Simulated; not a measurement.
Start from TlBr in the CsCl type structure (space group Pm-3m, No. 221; a = 3.915 Å). Axes: x, y, z lie along the cube axes.

Structures relaxed with DFT with PBEsol, PAW potentials and a 420 eV plane-wave cutoff, no SOC.

Base:

Simulated powder pattern, Cu Kα, λ = 1.54184 Å (kinematic, ideal powder, no thermal factors, no anomalous dispersion; the 10 strongest lines at most, above 2 %, up to 2θ = 90°):

```
2θ (°)  I/Imax (%)    hkl
------  ----------  -----
22.72           20  (100)
32.34          100  (110)
39.89          7.0  (111)
46.39           19  (200)
52.25         10.0  (210)
57.68           39  (211)
67.70           12  (220)
72.43          4.9  (221)
77.04           17  (310)
86.03          4.4  (222)
```

After one change:

Simulated powder pattern, Cu Kα, λ = 1.54184 Å (kinematic, ideal powder, no thermal factors, no anomalous dispersion; the 10 strongest lines at most, above 2 %, up to 2θ = 90°):

```tsv
2θ (°)	I/Imax (%)
22.09	11
23.43	19
32.42	100
33.37	46
40.38	10
45.06	10
47.91	17
57.21	20
59.04	37
67.87	12
```

Task: What was done to the base?
A. biaxial strain −1.50 %, plane normal [001], relaxed out of plane
B. biaxial strain −1.00 %, plane normal [001], relaxed out of plane
C. biaxial strain −3.00 %, plane normal [001], relaxed out of plane
D. biaxial strain +1.00 %, plane normal [001], relaxed out of plane

Result: C, biaxial strain −3.00 %, plane normal [001], relaxed out of plane. Its volume per atom is 29.01 Å³ against 29.99 Å³, and its space group is P4/mmm (No. 123).

Stability against distortions was not tested.
